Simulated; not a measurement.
Base system: CuAu (space group P4/mmm, No. 123; a = 2.869 Å, c = 3.645 Å; relaxed with 0.1 eV smearing). Axes: x, y, z lie along a, b, c of the conventional cell.

The values are results of an electronic-structure code, PBE, PAW, cutoff 420 eV, no spin-orbit coupling, not measurements.

It is then changed as follows: uniaxial strain ε_xx = +5.77 %, all other strain components held at zero; the atoms relax in the strained cell.

**Question.** Predict the stress tensor and what it implies for the stiffness.

**Answer.** Stress of the strained cell less that of the base (GPa, compression positive):
```
   -7.2     0.0     0.0
    0.0    -6.0     0.0
    0.0     0.0    -6.6
```

Then −Δσ_ii/ε with ε = 0.0577 gives secant stiffness values (nonlinear terms included at this strain): C11 ≈ 125 GPa, C12 ≈ 104 GPa and C13 ≈ 114 GPa.

As a check, the harmonic strain energy −½ V₀ Δσ:ε is 20 meV/atom; the computed energy rise is 21 meV/atom.

Stability against distortions was not tested. The final runs are not spin-polarised.
